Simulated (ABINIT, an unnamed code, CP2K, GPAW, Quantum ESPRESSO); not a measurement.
**One structure in several programs: GaAs (F-43m, 2 atoms in the cell)**

Self-consistent single point.

```yaml
crystal:
  lattice:
    - [0.00000, 2.93460, 2.93460]
    - [2.93460, 0.00000, 2.93460]
    - [2.93460, 2.93460, 0.00000]
  atoms:
    - { symbol: Ga, position: [0.00000, 0.00000, 0.00000] }
    - { symbol: As, position: [0.25000, 0.25000, 0.25000] }
```

All programs got the same cell, k-point mesh and kind of occupations (in the unnamed code's words: kpoints.mp_grid.grid = 7 7 7; scf.occupations.method = gaussian; scf.occupations.width = 0.0147 Ry); potentials, basis and cutoffs are each program's usual ones.

```csv
code,model,pressure (GPa),k-points,cutoff
Quantum ESPRESSO,"PBE, SSSP 1.1.2 efficiency (PBE) pseudopotentials",-3.27,20,70 Ry
unnamed code,"PBE, PAW files",-3.29,20,default
GPAW,"PBE, GPAW PAW datasets PBE (gpaw-data 1.0.1)",-2.79,20,600 eV
ABINIT,"PBE, norm-conserving pseudopotentials (PseudoDojo nc-sr-05 PBE standard)",-3.21,20,84 Ry
CP2K,"PBE, GPW, DZVP-MOLOPT-SR-GTH basis, GTH-PBE potentials (GTH_POTENTIALS)",-2.67,172,grid 600 Ry
```

No clean gap comes from Quantum ESPRESSO, the unnamed code, GPAW, ABINIT and CP2K: levels at the Fermi energy touch, overlap or are partly filled at this smearing.

The spread over the programs that give each value: pressure within 0.62 GPa.

The starting cell comes from a database of computed structures (which also holds hypothetical and non-ambient phases and stackings), without a prior relaxation at this level. Its lattice was rescaled by a random factor within 2.5 % of one. On the unnamed code's run: In the base run, with a pressure of about -3 GPa the cell is away from its equilibrium volume at this level. The run gives no clean gap (levels at the Fermi energy touch, overlap or are partly filled at this smearing), which alone does not show that the compound is a metal.

Problem. Why do the programs differ, and what cannot be compared?

Solution. Differences of this kind can come from the potentials, where these differ, and from what each basis and cutoff leave unconverged. The valence holds different numbers of electrons (Quantum ESPRESSO 18, the unnamed code 28, GPAW 8, ABINIT 28, CP2K 18). The zero of total energies and Fermi levels follows the potentials and each program's conventions, so they are not compared here. CP2K uses small atom-centred bases, whose incompleteness enters pressures, forces and empty levels differently from a plane-wave cutoff. The unnamed code's pressure is given at a fixed set of plane waves, as the other plane-wave codes print theirs; with its correction for the finite basis it is -3.26 GPa. The programs reduce the same mesh by symmetry to different extents, which changes the work and not the result.

Left out of this page: Elk and FLEUR (not drawn, or without a comparable value); SIESTA (unsound by tests on forces, stress, charge or solver warnings).

Keys are those of the unnamed code.
